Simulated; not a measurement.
CaF2: biaxial strain +2.25 %, plane normal [001], relaxed out of plane

The reference is CaF2 in the fluorite structure (space group Fm-3m, No. 225; a = 5.421 Å). Axes: x, y, z lie along the cube axes.

One thing is altered: biaxial strain +2.25 %, plane normal [001], relaxed out of plane (Cartesian); in-plane vectors clamped, the third vector and the atoms free.

Method: PBEsol, PAW, 420 eV (no SOC). Γ-centred 11×11×11 mesh, Fermi–Dirac width 0.05 eV.

| quantity | base | changed | shift |
|---|---|---|---|
| volume per atom | 13.27 Å³ | 13.71 Å³ | +0.44 Å³ |
| space group | Fm-3m (No. 225) | I4/mmm (No. 139) | – |
| shortest interatomic distance | 2.347 Å | 2.373 Å | +0.026 Å |
| energy relative to the base (free energy F) | 0 meV/atom | +7.5 meV/atom | +7.5 meV/atom |
| pressure (mean of the normal stresses, compression positive) | 0.00 GPa | -2.62 GPa | -2.62 GPa |
| band gap (an upper bound: an edge found on the path is not a true extremum; the base alone) | 7.25 eV | 6.90 eV | -0.344 eV |
| out-of-plane strain | – | -1.18 % | – |
| ratio −ε⊥/ε∥ | – | 0.52 | – |
| mean in-plane stress (compression positive) | – | -3.9 GPa | – |

Final structure (turned so that z lies along the plane normal):

```xyz
3
Lattice="3.9191 0.0000 0.0000 0.0000 3.9191 0.0000 1.9596 -1.9596 2.6784" Properties=species:S:1:pos:R:3 pbc="T T T"
Ca     0.0000     0.0000     0.0000
F      3.9191     1.9596     1.3392
F      1.9596     0.0000     1.3392
```

No phonon test of stability was made.
